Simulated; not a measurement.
## RbBr, response to strain

Consider RbBr in the rock salt structure (space group Fm-3m, No. 225; a = 6.843 Å). Axes: x, y, z lie along the cube axes.

Strains are applied to the cell and any free atomic positions relax.

The values are results of Kohn–Sham DFT with the PBEsol functional, run with PAW and 420 eV plane waves, no spin-orbit coupling, not measurements.

Notes on the quantities. energy relative to the base: free energy F; pressure: mean of the normal stresses, compression positive.

| change | band gap | volume per atom | energy relative to the base | pressure |
|---|---|---|---|---|
| base | 4.22 eV | 40.06 Å³ | 0 meV/atom | 0.01 GPa |
| tensor shear ε_xy = +1.14 % | 4.20 eV | 40.05 Å³ | +0.3 meV/atom | 0.01 GPa |
| tensor shear ε_xy = +1.43 % | 4.20 eV | 40.05 Å³ | +0.4 meV/atom | 0.01 GPa |
| tensor shear ε_xy = +2.00 % | 4.19 eV | 40.04 Å³ | +0.8 meV/atom | 0.00 GPa |
| tensor shear ε_xy = +0.29 % | 4.22 eV | 40.06 Å³ | 0.0 meV/atom | 0.01 GPa |
| tensor shear ε_xy = +1.71 % | 4.19 eV | 40.05 Å³ | ? | 0.00 GPa |
| tensor shear ε_xy = +0.86 % | 4.21 eV | 40.06 Å³ | +0.1 meV/atom | 0.01 GPa |
| tensor shear ε_xy = +0.57 % | 4.22 eV | 40.06 Å³ | +0.1 meV/atom | 0.01 GPa |

Problem. Some entries are withheld; estimate them.

Solution. 
- tensor shear ε_xy = +1.71 %, energy relative to the base: +0.6 meV/atom

Whether these cells are dynamically stable was not tested.
